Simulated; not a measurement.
Worked example: self-consistent single point of AlN (P3m1, 4 atoms in the cell) in the unnamed code.

Method: PBE (plane waves, PAW; the unnamed code).

The change in words: 1 x 1 x 1 supercell, one Al atom moved by 0.02 angstrom along z. Reference geometry:
```yaml
crystal:
  lattice:
    - [1.54723, -2.67987, 0.00000]
    - [1.54723, 2.67987, 0.00000]
    - [0.00000, 0.00000, 4.95510]
  atoms:
    - { symbol: Al, position: [0.66667, 0.33333, 0.50000] }
    - { symbol: Al, position: [0.33333, 0.66667, 0.00000] }
    - { symbol: N, position: [0.66667, 0.33333, 0.88200] }
    - { symbol: N, position: [0.33333, 0.66667, 0.38200] }
```

Reference input (self-consistent single point, DFT, PBE, plane waves, default PAW files): basis.ecutwfc = 420 eV; kpoints.mp_grid.grid = 9 9 5; hamiltonian.xc = pbe; hamiltonian.pseudopotentials = {kind: paw} (the program's default PAW files); scf.occupations.method = fermi_dirac; scf.occupations.width = 0.05 eV. This run's input differs from it in these lines:

Unnamed-code input:
```diff
@@ -6,6 +6,6 @@
   atoms:
-    - { symbol: Al, position_ang: [1.54722500, -0.89329068, 2.47755000] }
-    - { symbol: Al, position_ang: [1.54722500, 0.89329068, 0.00000000] }
-    - { symbol: N, position_ang: [1.54722500, -0.89329068, 4.37039820] }
-    - { symbol: N, position_ang: [1.54722500, 0.89329068, 1.89284820] }
+    - { symbol: Al, position_ang: [1.54722500, -0.89329245, 2.47755000] }
+    - { symbol: Al, position_ang: [1.54722500, 0.89329245, 0.01999878] }
+    - { symbol: N, position_ang: [1.54722500, -0.89329245, 4.37039820] }
+    - { symbol: N, position_ang: [1.54722500, 0.89329245, 1.89284820] }
 basis:
```

The program printed (abridged):

```
SCF iter   1: F=—  HF=-1848.469905 eV  |F-HF|=—  |Δ(HF+E_count)|=         —  Δρ=8.69e-4  dr2=1.70e-4  ethr=1.77e-3  ⟨swp⟩=5.5  Hψ=3935  notcnv=0
all-band conjugate gradients solve this SCF's bands
preconditioner: auto → none
SCF iter   2: F=—  HF=-1848.470204 eV  |F-HF|=—  |Δ(HF+E_count)|=   3.00e-4  Δρ=4.06e-4  dr2=2.18e-5  ethr=1.06e-6  ⟨swp⟩=2.4  Hψ=1351  notcnv=0
   [... lines left out ...]
SCF iter   4: F=-1848.470167 eV  HF=-1848.470167 eV  |F-HF|=2.20e-10  |Δ(HF+E_count)|=   3.36e-6  Δρ=8.74e-6  dr2=2.63e-8  ethr=6.18e-9  ⟨swp⟩=2.0  Hψ=989  notcnv=0
iter 5 did not close the SCF: its close was put off for the readings that it lacked (scf_convergence_deferred on its scf_iter line)
SCF iter   5: F=-1848.470167 eV  HF=-1848.470167 eV  |F-HF|=8.47e-9  |Δ(HF+E_count)|=   1.18e-8  Δρ=3.16e-6  dr2=1.14e-8  ethr=1.65e-10  ⟨swp⟩=2.0  Hψ=899  notcnv=0
SCF iter   6: F=-1848.470167 eV  HF=-1848.470167 eV  |F-HF|=3.87e-12  |Δ(HF+E_count)|=   2.60e-9  Δρ=4.02e-7  dr2=4.67e-11  ethr=7.15e-11  ⟨swp⟩=2.1  Hψ=1880  notcnv=0
SCF 1 converged in 6 iterations: F = -1848.470167 eV  dr2 = 4.67e-11
Free energy (F): -1848.470167 eV
Internal energy: -1848.470167 eV  (E = F + TS)
E sigma→0 (E₀):  -1848.470167 eV
Fermi energy:    9.508556 eV
--- Forces (eV/Å), atoms counted from 1 ---
  atom   1  Al     0.00000000     0.00000000     0.17569281
  atom   2  Al     0.00000000    -0.00000000    -0.45130218
  atom   3  N      0.00000000    -0.00000000     0.12446263
  atom   4  N      0.00000000     0.00000000     0.15111167
--- Stress (GPa, compression-positive) ---
        7.034572      -0.000000       0.000000
       -0.000000       7.034572      -0.000000
        0.000000       0.000000       8.219008
  P = ⅓ Tr σ = 7.4294 GPa (74.294 kbar)
  The stress holds the Pulay correction. Without it, at fixed plane waves, as pw.x and ABINIT print it: P = 6.9236 GPa
```

The run converged in 6 iterations. Against the reference run the free energy goes up by 1.1 meV/atom, the pressure stays near 7.43 GPa while the zz stress (positive for compression) goes from 7.12 to 8.22 GPa, the largest force goes from 0.002 to 0.451 eV/Å and the gap on the mesh goes from 4.336 to 4.364 eV.

The starting cell has typed, rounded lattice constants, without a prior relaxation at this level. Its lattice was rescaled by up to half a per cent. For this run, on top of that: 1 x 1 x 1 supercell, one Al atom moved by 0.02 angstrom along z. With a pressure of about 7 GPa the cell is away from its equilibrium volume at this level. The unnamed code's pressure includes its estimate of the finite-basis (Pulay) stress. Without the estimate this run gives 6.92 GPa.
